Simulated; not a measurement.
A structure of Cu 3C slid on a slip plane off equilibrium:

```
CELL_PARAMETERS angstrom
      2.56621     0.00000     0.00000
     -1.28311     2.22241     0.00000
      0.00000     0.29632    18.85774
ATOMIC_POSITIONS crystal
  Cu 0.00000 0.00000 0.00000
  Cu 0.32593 0.65185 0.11111
  Cu 0.65185 0.30370 0.22222
  Cu 0.97778 0.95556 0.33333
  Cu 0.30370 0.60741 0.44444
  Cu 0.62963 0.25926 0.55556
  Cu 0.95556 0.91111 0.66667
  Cu 0.28148 0.56296 0.77778
  Cu 0.60741 0.21482 0.88889
```

The numbers are results of PBE (plane waves to 420 eV, PAW), not measurements. Spin–orbit coupling is left out. Its k-point mesh 21×21×3, Fermi–Dirac width 0.05 eV.

**Question.** What forces act on the atoms (eV/Å, in the order given)?

**Answer.** 
```tsv
atom	Fx	Fy	Fz
Cu1	0.000	-0.130	0.089
Cu2	0.000	0.002	0.004
Cu3	0.000	0.000	0.001
Cu4	0.000	0.000	0.000
Cu5	0.000	0.000	0.000
Cu6	0.000	0.000	0.000
Cu7	0.000	0.000	-0.001
Cu8	0.000	-0.002	-0.004
Cu9	0.000	0.130	-0.089
```
